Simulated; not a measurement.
Starting geometry of a relaxation of a model of amorphous silicon (Si$_{99}$), as an ab initio quench left it, thermal displacements included (the thermostat lags, so the frame can be far hotter than the set 300 K). It is a model cell: composition and starting density were chosen by hand, and all elements were melted together.

```
CELL_PARAMETERS angstrom
     12.61287     0.00000     0.00000
      0.00000    12.61287     0.00000
      0.00000     0.00000    12.61287
ATOMIC_POSITIONS crystal
  Si 0.39230 0.77133 0.87709
  Si 0.05855 0.28923 0.84805
  Si 0.46107 0.29368 0.78992
  Si 0.18509 0.84376 0.11564
  Si 0.84779 0.81817 0.52468
  Si 0.00660 0.04620 0.02474
  Si 0.55705 0.45039 0.07311
  Si 0.89951 0.84475 0.69398
  Si 0.81487 0.47016 0.14384
  Si 0.59229 0.01512 0.89117
  Si 0.58882 0.99440 0.09470
  Si 0.32810 0.57147 0.66872
  Si 0.01513 0.99838 0.30161
  Si 0.11951 0.84581 0.84757
  Si 0.90714 0.85248 0.22910
  Si 0.28896 0.06701 0.93230
  Si 0.15959 0.59801 0.94132
  Si 0.18104 0.45207 0.05777
  Si 0.75268 0.40521 0.84617
  Si 0.00126 0.72189 0.94177
  Si 0.18849 0.23848 0.62180
  Si 0.36255 0.44276 0.12556
  Si 0.44119 0.06814 0.39611
  Si 0.74438 0.89362 0.09811
  Si 0.93816 0.75505 0.38055
  Si 0.21815 0.14201 0.08344
  Si 0.70604 0.94189 0.47163
  Si 0.60448 0.52189 0.89532
  Si 0.80702 0.61771 0.33891
  Si 0.81825 0.21713 0.49077
  Si 0.60824 0.38115 0.42422
  Si 0.57933 0.82850 0.36664
  Si 0.64228 0.54690 0.20615
  Si 0.09557 0.30400 0.31824
  Si 0.64789 0.27601 0.73942
  Si 0.68947 0.73748 0.52798
  Si 0.40054 0.81045 0.41859
  Si 0.45701 0.14185 0.91552
  Si 0.72241 0.77651 0.25790
  Si 0.35053 0.93789 0.28291
  Si 0.34771 0.60802 0.93474
  Si 0.20954 0.69760 0.23424
  Si 0.06232 0.48581 0.81163
  Si 0.82231 0.09649 0.05854
  Si 0.68606 0.69270 0.90878
  Si 0.42711 0.06312 0.58433
  Si 0.18173 0.00213 0.20685
  Si 0.69427 0.27922 0.29281
  Si 0.12885 0.73285 0.40836
  Si 0.70172 0.33858 0.56792
  Si 0.17221 0.46496 0.35198
  Si 0.57298 0.82447 0.85075
  Si 0.43513 0.49356 0.81346
  Si 0.08292 0.79203 0.68301
  Si 0.86565 0.42759 0.60560
  Si 0.33342 0.51292 0.48715
  Si 0.87607 0.02562 0.74987
  Si 0.94591 0.44392 0.27422
  Si 0.58619 0.00614 0.30253
  Si 0.37011 0.60085 0.22332
  Si 0.73630 0.10945 0.36033
  Si 0.35905 0.25064 0.16993
  Si 0.03280 0.01443 0.84826
  Si 0.16401 0.14234 0.78978
  Si 0.93452 0.11869 0.59736
  Si 0.45160 0.69190 0.08523
  Si 0.89076 0.27284 0.31480
  Si 0.00368 0.85870 0.07141
  Si 0.11094 0.54613 0.20041
  Si 0.95281 0.24659 0.00250
  Si 0.15033 0.88018 0.53084
  Si 0.08976 0.57622 0.48322
  Si 0.57191 0.80551 0.65614
  Si 0.85463 0.94195 0.95654
  Si 0.69902 0.09042 0.76638
  Si 0.27173 0.88052 0.95285
  Si 0.34294 0.21555 0.35129
  Si 0.93520 0.61328 0.18648
  Si 0.79492 0.34991 0.00626
  Si 0.61598 0.57791 0.39881
  Si 0.64944 0.70370 0.09073
  Si 0.42332 0.87750 0.10898
  Si 0.88997 0.52475 0.77849
  Si 0.33900 0.89361 0.57357
  Si 0.91569 0.52715 0.46199
  Si 0.13052 0.57807 0.66463
  Si 0.00286 0.28674 0.66257
  Si 0.10104 0.28709 0.12664
  Si 0.04924 0.02173 0.47610
  Si 0.64867 0.29600 0.11818
  Si 0.60210 0.00548 0.62940
  Si 0.43193 0.33781 0.47091
  Si 0.43722 0.61811 0.39244
  Si 0.51510 0.16843 0.09784
  Si 0.84872 0.70361 0.82745
  Si 0.16356 0.17599 0.43443
  Si 0.88405 0.10323 0.24072
  Si 0.39112 0.75705 0.68550
  Si 0.36929 0.24260 0.62885
```

Method: PBE, scalar-relativistic without spin-orbit coupling (plane waves to 420 eV, PAW). Sampling: one k-point at (1/4, 1/4, 1/4); Fermi-Dirac width 0.05 eV; no spin polarisation. The cell may change its volume and shape.

Neighbours within Si-Si 2.68 Å count as bonded.

What does the relaxation do?

The energy falls by 78 meV/atom in 47 steps, and the largest force component goes from 2.04 to 0.028 eV/Å. The run converged. The volume changes by -0.6 %, to 1993.9 Å³ (the energy change holds a step of up to some meV/atom where a fresh plane-wave basis is taken at the new cell). Stress components of up to 0.0 GPa stay. Mean coordination at one set of cut-offs (metal atoms count anions alone where O, N, F or Cl are present): Si 4.06 to 4.06. A later run seeded with moments lost them.

Which 6 atoms move most, and how (Å, apart from the cell's own change and a common shift)?


| atom | dx | dy | dz |
|---|---|---|---|
| Si15 | -0.33 | 1.01 | 0.58 |
| Si81 | -0.40 | -0.93 | 0.05 |
| Si33 | 0.66 | -0.26 | 0.54 |
| Si48 | -0.39 | 0.76 | -0.07 |
| Si67 | -0.73 | 0.11 | 0.20 |
| Si29 | 0.42 | 0.51 | -0.32 |
